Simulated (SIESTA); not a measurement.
Input and output of a self-consistent single point for CaSe (Fm-3m, 2 atoms in the cell) (SIESTA).

Method: GGA PBE, numerical atomic orbitals DZP, PseudoDojo PBE standard norm-conserving potentials (rewritten from UPF to PSML) run with SIESTA 5.4.2.

The change in words: lattice scaled by 0.98; kgrid.MonkhorstPack: 7 7 7 → 6 6 6. Reference geometry:
```xyz
2
Lattice="0.0000 2.9748 2.9748 2.9748 0.0000 2.9748 2.9748 2.9748 0.0000" Properties=species:S:1:pos:R:3 pbc="T T T"
Ca     0.0000     0.0000     0.0000
Se     2.9748     2.9748     2.9748
```

Reference input (self-consistent single point, DFT, GGA PBE, numerical atomic orbitals DZP, PseudoDojo PBE standard norm-conserving potentials (rewritten from UPF to PSML)): XC.functional = GGA; XC.authors = PBE; potentials = PseudoDojo PBE standard; PAO.BasisSize = DZP; PAO.EnergyShift = 0.01 Ry; MeshCutoff = 300 Ry; kgrid.MonkhorstPack = 7 7 7; OccupationFunction = FD; ElectronicTemperature = 0.05 eV; MaxSCFIterations = 150; SCF.Mixer.Method = Pulay; SCF.Mixer.Weight = 0.25. This run's input differs from it in these lines:

```diff
@@ -10,7 +10,7 @@
 %endblock ChemicalSpeciesLabel
-LatticeConstant              4.207003 Ang
+LatticeConstant              4.122862 Ang
 %block LatticeVectors
-     0.000000000    0.707106698    0.707106698
-     0.707106698    0.000000000    0.707106698
-     0.707106698    0.707106698    0.000000000
+     0.000000000    0.707106859    0.707106859
+     0.707106859    0.000000000    0.707106859
+     0.707106859    0.707106859    0.000000000
 %endblock LatticeVectors
@@ -19,3 +19,3 @@
      0.000000000    0.000000000    0.000000000  1
-     2.974800000    2.974800000    2.974800000  2
+     2.915304000    2.915304000    2.915304000  2
 %endblock AtomicCoordinatesAndAtomicSpecies
@@ -28,5 +28,5 @@
 %block kgrid.MonkhorstPack
-    7   0   0  0.0
-    0   7   0  0.0
-    0   0   7  0.0
+    6   0   0  0.0
+    0   6   0  0.0
+    0   0   6  0.0
 %endblock kgrid.MonkhorstPack
```

Log, with long lists cut:

```
        iscf     Eharris(eV)        E_KS(eV)     FreeEng(eV)     dDmax    Ef(eV) dHmax(eV)
   scf:    1    -4350.562755    -4353.056811    -4353.056811  1.348854 -3.756229  2.965155
   scf:    2    -4353.266483    -4353.168029    -4353.168029  0.046924 -3.632166  1.888600
   scf:    3    -4353.258980    -4353.222446    -4353.222446  0.061450 -3.601368  0.428987
   scf:    4    -4353.226675    -4353.224883    -4353.224883  0.021742 -3.865341  0.033120
   scf:    5    -4353.224740    -4353.224832    -4353.224832  0.005797 -3.831492  0.076927
   scf:    6    -4353.224971    -4353.224910    -4353.224910  0.003599 -3.866993  0.001500
   scf:    7    -4353.224910    -4353.224910    -4353.224910  0.000098 -3.867434  0.000285
SCF Convergence by DM+H criterion
max |DM_out - DM_in|         :     0.0000983300
max |H_out - H_in|      (eV) :     0.0002851009
SCF cycle converged after 7 iterations

Using DM_out to compute the final energy and forces

siesta: E_KS(eV) =            -4353.2249

siesta: E_KS - E_eggbox =     -4353.2249

siesta: Atomic forces (eV/Ang):
     1    0.000000    0.000000   -0.000000
     2    0.000001    0.000001    0.000000
   Tot    0.000001    0.000001    0.000000
   Max    0.000001
   Res    0.000000    sqrt( Sum f_i^2 / 3N )
   Max    0.000001    constrained

Stress tensor Voigt[x,y,z,yz,xz,xy] (kbar):     -106.73     -106.73     -106.73       -1.10       -1.10       -1.10
(Free)E + p*V (eV/cell)    -4349.9237
Target enthalpy (eV/cell)    -4353.2249

siesta: Program's energy decomposition (eV):
siesta: FreeEng =     -4353.224910

   [... lines left out ...]
siesta:    -0.066618   -0.000688   -0.000688
siesta:    -0.000688   -0.066618   -0.000688
siesta:    -0.000688   -0.000688   -0.066618

siesta: Cell volume =         49.554322 Ang**3

siesta: Pressure (static):
siesta:                Solid            Molecule  Units
siesta:           0.00072556          0.00072556  Ry/Bohr**3
siesta:           0.06661812          0.06661811  eV/Ang**3
siesta:         106.73400095        106.73398144  kBar
```

The run converged in 7 iterations. Against the reference run the free energy rises by 78.0 meV/atom, the pressure goes from 5.68 to 10.67 GPa and the gap on the mesh goes from 3.101 to 3.445 eV.

The starting cell has typed, rounded lattice constants, without a prior relaxation at this level. Its lattice was rescaled by up to half a per cent. For this run, on top of that: lattice scaled by 0.98. Values carry the incompleteness of an atom-centred basis. The basis of Ca lacks its empty 3d shell, which forms the lowest conduction states at X, so both gaps are too large and their rise on compression is an artefact: with the 3d shell the gap shrinks under pressure. The two k-meshes also sample different points (only the even one holds X), so the gap change isn't due to the lattice alone. With a pressure of about 11 GPa the cell is away from its equilibrium volume at this level.
